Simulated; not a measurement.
**BAs, response to strain**

The parent structure is BAs in the zinc blende structure (space group F-43m, No. 216; a = 4.7679 Å). Axes: x, y, z lie along the cube axes.

Strains are applied to the cell and any free atomic positions relax.

Computed with PBEsol, spin-orbit coupling left out.

Notes on the quantities. energy relative to the base: free energy F.

| uniaxial strain ε_zz (%) | energy relative to the base (meV/atom) |
|---|---|
| 0 | 0.0 |
| 0.5 | 0.3 |
| 1 | 1.2 |
| 1.5 | 2.6 |
| 2 | 4.6 |
| 2.5 | ? |
| 3 | 10.3 |

Fit ΔE = Aε² + Bε³ (ε in %) to the rows shown and predict the withheld row.

Least squares on the printed values gives A = 1.17 and B = -0.0095 meV/atom (largest residual 0.0 meV/atom); this predicts 7.2 meV/atom, and the run gives 7.2 meV/atom, in agreement.

No phonon test of stability was made.
